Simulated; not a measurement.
## BeTe: strain along the normal

BeTe (zinc blende, F-43m, 21.418 Å³/atom at rest) under an equal strain ε in the (111) plane with the normal axis free, as in a coherent film. LDA in a plane-wave DFT program (PAW, default set), 420 eV, 10×10×10 Γ-centred mesh, Fermi-Dirac smearing 0.05 eV; ions are relaxed within the symmetry of each cell.

Here s stands for strain and y for normal strain.

| strain (%) | normal strain (%) |
|---|---|
| -2.50 | ? |
| -1.25 | 0.54 |
| -0.83 | 0.36 |
| -0.42 | 0.18 |
| 0.00 | 0.00 |
| 0.42 | -0.16 |
| 0.83 | -0.34 |
| 1.25 | -0.51 |

The 7 complete rows are fitted with a straight line, y against s. Means: s 0, y 0.010. About the means, the sum of products is -2.0363 and the sum of squares of s is 4.8556; the slope is their ratio. Least squares gives y = 0.010 - 0.4194·s. Residuals (row less fit): 0.006, 0.002, -0.006, -0.010, 0.006, -0.002, 0.004; standard error 0.007 (degrees of freedom: 5). The slope, -0.42 ± 0.00, is the elastic response of the normal axis.

Question: What does the fit predict for y at s = -2.50, and how far is the calculated value from it?

Answer: y = 0.010 - 0.4194 × (-2.50) = 1.058%. The calculation gives 1.09%, 0.032% above the prediction (2.0 % of the range of y in the table). The row lies outside the fitted rows, so this is an extrapolation. From the scatter of the fitted rows alone, a prediction at this place has a standard error of 0.011%, so the miss is 2.9 times that.

One order more, fitted to all 13 runs of the series, follows each within 0.01, so the miss is the next term of a smooth law. Rows are the converged runs of the series near zero and its far end; series whose fitted rows scatter by over a few per cent of the range, as at a crossing or softening among them, aren't shown in this form. Most that stay on the fit to the last digits aren't either.
